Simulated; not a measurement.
BeSe: response to strain

The reference is BeSe in the zinc blende structure (space group F-43m, No. 216; a = 5.129 Å). Axes: x, y, z lie along the cube axes.

The cell is strained along z with the other cell strains held at zero, and any free atomic positions relax.

Computed with PBEsol (PAW; 420 eV plane waves; no spin-orbit coupling).

Notes on the quantities. energy relative to the base: free energy F.

```tsv
uniaxial strain ε_zz (%)	energy relative to the base (meV/atom)
-3	6.3
-2.5	4.4
-2	2.8
-1.5	?
-1	0.7
-0.5	0.2
0	0.0
```

### Question
Fit ΔE = Aε² + Bε³ (ε in %) to the rows shown and predict the withheld row.

### Answer
Least squares on the printed values gives A = 0.708 and B = 0.0025 meV/atom (largest residual 0.0 meV/atom); this predicts 1.6 meV/atom, and the run gives 1.6 meV/atom, in agreement. The cubic term is too small to be resolved from energies rounded to 0.1 meV/atom, so neither the size nor the sign of B is meaningful here.

Whether these cells are dynamically stable was not tested.
